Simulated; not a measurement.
The starting structures come from a database of crystals and need not be the phases stable at ambient conditions.

# Evanescent states of GaCuS$_{2}$ (I-42d, chalcopyrite, 8 atoms a cell, 18.6 Å³ an atom) along the normal of (110)

Computed with r2SCAN (plane waves, PAW).

No gap correction and no spin-orbit coupling; mid-gap is the computed energy nearest the middle.

Energies count from the valence-band top; κ is the least over a 6×6 mesh across the current.

```csv
E (eV),κ (1/Å),where
0.04,0.088,Γ
0.12,0.099,Γ
0.20,0.109,Γ
0.28,0.116,Γ
0.36,0.121,Γ
0.44,0.124,Γ
0.52,0.125,Γ
0.60,0.125,Γ
0.68,0.123,Γ
0.76,0.119,Γ
0.84,0.114,Γ
0.92,0.107,Γ
1.00,0.097,Γ
1.08,0.083,Γ
1.16,0.063,Γ
1.24,0.025,Γ
```

Task: How thick must the barrier be to attenuate the transmission by 10^4 when the electrodes' Fermi level lies at 0.20 eV, and what attenuation does that film give at 0.52 eV?

Result: d = 4 ln 10 / (2 × 0.109) = 42.2 Å. At 0.52 eV it gives 4 × 0.125/0.109 = 4.6 decades.
